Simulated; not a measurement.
# F on the 1x1 (110) surface of 3C silicon carbide (cut with top plane C + Si), one in a 2x2 cell, started at the site 'over Si at depth 1.5 Å'

Method: PBE (plane waves to 420 eV, PAW).

Slab: 49 atoms, 7.7 Å thick at the start under the adsorbate (thin: gaps and levels are the slab's own); k 3x3x1, smearing 0.01 eV, dipole-corrected; 24 atoms held, the rest relaxed; held to the start's symmetry, so lower structures may exist; spin-polarised, ending with about 0.1 μB a cell, a value that depends on the mesh; orders that need a larger cell were not tried, no spin-orbit, no U, no dispersion correction. The slab shows no gap on its mesh. At the end it is bonded to C. In PBE this state lies 1.75 eV over the lowest of the starts that converged ('bridge C-Si (span 3.9 Å)').

| Property | Result |
|---|---|
| adsorption energy against ½ F2(g) | -2.41 eV |
| work function of the top face | 4.36 eV |
| change of the step from the bottom to the top vacuum level, against the clean slab | -0.50 eV |
| energy released by relaxation | 0.87 eV |
| height of the binding atom over the mean of the host atoms within 0.3 Å of the top one | 1.22 Å |
| nearest host atoms of the binding atom | C at 1.41 Å, Si at 2.72 Å, Si at 2.77 Å |
| largest move of a host atom | 0.11 Å |
| cost | roughly 18 core-minutes |

A negative adsorption energy means that the adsorbate is more stable on the surface than in its reference.
